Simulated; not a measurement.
# Worked sum: formation energy of Si(B6C)2 (R-3m) from the elements

We look at the formation energy of Si(B6C)2 (R-3m) from the elements. Reaction: 2 C (graphite) + Si (diamond) + 12 B (R-3m) → Si(B6C)2 (R-3m). Negative: the products are lower in energy. The value is per atom of the solid.

Si(B6C)2 (R-3m), 15 atoms in the primitive cell; this is a structure built by hand that this text hasn't matched to a measured one. Conventional cell: a = b = 5.611 Å, c = 12.563 Å, α = β = 90.00°, γ = 120.00°.

Setting: static, neutral cells (PAW) whose structures rest at the PBE+D3(BJ) level. The program runs with its default PAW set. Other levels take these structures. The lattices are those relaxed with PBE+D3(BJ), so at other levels the solids can be strained, which adds to the spread. The r2SCAN runs included a D4 dispersion term, which is taken off here; PBEsol was run without one.

Total energies of the cells in eV, at zero smearing width. They compare only within one column; the weights balance every element.

```tsv
cell	atoms	weight	r2SCAN	PBEsol
Si(B6C)2 (R-3m)	15	+2	-3021.31979	-2947.22240
C (graphite)	4	−1	-1006.66207	-986.75221
Si (diamond)	2	−1	-1278.13086	-1242.98375
B (R-3m)	12	−2	-1878.62213	-1832.01293
```

r2SCAN: 2 × (-3021.31979) − (-1006.66207) − (-1278.13086) − 2 × (-1878.62213) = -0.602 eV; dividing by 30 atoms gives -0.02 eV/atom.

PBEsol: 2 × (-2947.22240) − (-986.75221) − (-1242.98375) − 2 × (-1832.01293) = -0.683 eV; dividing by 30 atoms gives -0.02 eV/atom.

What follows from the r2SCAN value: A formula unit of Si(B6C)2 has 15 atoms, so it forms with -0.0201 × 15 = -0.301 eV, or -29.0 kJ/mol at 96.485 kJ/mol per eV.
